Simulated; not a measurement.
A geometry from early in the relaxation of the (100) surface of rock-salt TiC, Nb on half the Ti sites of the top plane, c(2x2) (bottom of the slab: a bare face, its two planes held).

Host crystal: rock-salt TiC, a metal or without a clear band gap (PBE).

```xyz
24
Lattice="3.0639 3.0639 0.0000 -3.0639 3.0639 0.0000 0.0000 0.0000 27.0000" Properties=species:S:1:pos:R:3 pbc="T T T"
C      0.0000     0.0000     8.0777
C      0.0000     3.0639     8.0777
Ti     1.5320     1.5320     8.0777
Ti    -1.5320     1.5320     8.0777
C      1.5320     1.5320    10.2442
C     -1.5320     1.5320    10.2442
Ti     0.0000     0.0000    10.2442
Ti     0.0000     3.0639    10.2442
C      0.0000     0.0000    12.4107
C      0.0000     3.0639    12.4107
Ti     1.5320     1.5320    12.4107
Ti    -1.5320     1.5320    12.4107
C      1.5320     1.5320    14.5773
C     -1.5320     1.5320    14.5773
Ti     0.0000     0.0000    14.5773
Ti     0.0000     3.0639    14.5773
C      0.0000     0.0000    16.7438
C      0.0000     3.0639    16.7438
Ti     1.5320     1.5320    16.7438
Ti    -1.5320     1.5320    16.7438
C      1.5320     1.5320    18.9223
C     -1.5320     1.5320    18.9223
Nb     0.0000     0.0000    18.9223
Ti     0.0000     3.0639    18.9223
```

Model: 24-atom slab, 10.8 Å thick at the start, 9x9x1 mesh, Fermi-Dirac 0.1 eV, dipole correction, one frame; start symmetry kept, larger cells not searched; no spin, no spin-orbit, no U.

Task: Which of the free atoms feel forces over three tenths of the largest in PBE, and what are they? Held atoms (counted from 1): 1, 2, 3, 4, 5, 6, 7, 8.

Result: 

| atom | Fx (eV/Å) | Fy | Fz |
|---|---|---|---|
| Nb23 | 0.00 | 0.00 | -2.18 |
| Ti24 | 0.00 | 0.00 | -1.70 |
| C21 | 0.00 | 0.00 | 1.35 |
| C22 | 0.00 | 0.00 | 1.35 |
| C17 | 0.00 | 0.00 | 1.24 |
| C18 | 0.00 | 0.00 | 0.99 |
| Ti19 | 0.00 | 0.00 | -0.68 |
| Ti20 | 0.00 | 0.00 | -0.68 |
